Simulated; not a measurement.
A geometry from early in the relaxation of a constructed model of the (000-1) surface of 4H silicon carbide, C-terminated, (√3x√3)R30° Pb adatom at T4 (bottom of the slab: 3 H on 3 bottom sites).

```yaml
crystal:
  lattice:
    - [4.64113, 2.67956, 0.00000]
    - [-4.64113, 2.67956, 0.00000]
    - [0.00000, 0.00000, 28.00000]
  atoms:
    - { symbol: Si, position: [0.00000, 0.33333, 0.34308] }
    - { symbol: Si, position: [0.33333, 0.00000, 0.34308] }
    - { symbol: Si, position: [0.66667, 0.66667, 0.34308] }
    - { symbol: C, position: [0.00000, 0.00000, 0.36573] }
    - { symbol: C, position: [0.33333, 0.66667, 0.36573] }
    - { symbol: C, position: [0.66667, 0.33333, 0.36573] }
    - { symbol: Si, position: [0.00000, 0.00000, 0.43354] }
    - { symbol: Si, position: [0.33333, 0.66667, 0.43354] }
    - { symbol: Si, position: [0.66667, 0.33333, 0.43354] }
    - { symbol: C, position: [0.00000, 0.66667, 0.45594] }
    - { symbol: C, position: [0.33333, 0.33333, 0.45594] }
    - { symbol: C, position: [0.66667, 0.00000, 0.45594] }
    - { symbol: Si, position: [0.00000, 0.66667, 0.52396] }
    - { symbol: Si, position: [0.33333, 0.33333, 0.52396] }
    - { symbol: Si, position: [0.66667, 0.00000, 0.52396] }
    - { symbol: C, position: [0.00000, 0.00000, 0.54661] }
    - { symbol: C, position: [0.33333, 0.66667, 0.54661] }
    - { symbol: C, position: [0.66667, 0.33333, 0.54661] }
    - { symbol: Si, position: [0.00000, 0.00000, 0.61442] }
    - { symbol: Si, position: [0.33333, 0.66667, 0.61442] }
    - { symbol: Si, position: [0.66667, 0.33333, 0.61442] }
    - { symbol: C, position: [0.00000, 0.33333, 0.63682] }
    - { symbol: C, position: [0.33333, 0.00000, 0.63682] }
    - { symbol: C, position: [0.66667, 0.66667, 0.63682] }
    - { symbol: H, position: [0.00000, 0.33333, 0.29022] }
    - { symbol: H, position: [0.33333, 0.00000, 0.29022] }
    - { symbol: H, position: [0.66667, 0.66667, 0.29022] }
    - { symbol: Pb, position: [0.00000, 0.00000, 0.70978] }
```

Set-up: 28 atoms, 11.7 Å thick at the start with caps and adatoms (thin: gaps and levels are the slab's own); mesh 6x6x1; 0.025 eV smearing; dipole correction on; one frame; start symmetry kept, larger cells not searched; spin-polarised, no spin-orbit, no U.

Task: Which of the free atoms feel forces over three tenths of the largest in PBE, and what are they? Held atoms (counted from 1): 1, 2, 3, 4, 5, 6.

Result: 

| atom | Fx (eV/Å) | Fy | Fz |
|---|---|---|---|
| Si20 | 0.00 | 0.00 | 1.86 |
| Si21 | 0.00 | 0.00 | 1.86 |
| Pb28 | 0.00 | 0.00 | -1.14 |
| C22 | 0.66 | -0.38 | -0.37 |
| C23 | -0.66 | -0.38 | -0.37 |
| C24 | 0.00 | 0.77 | -0.37 |
| C16 | 0.00 | 0.00 | -0.72 |
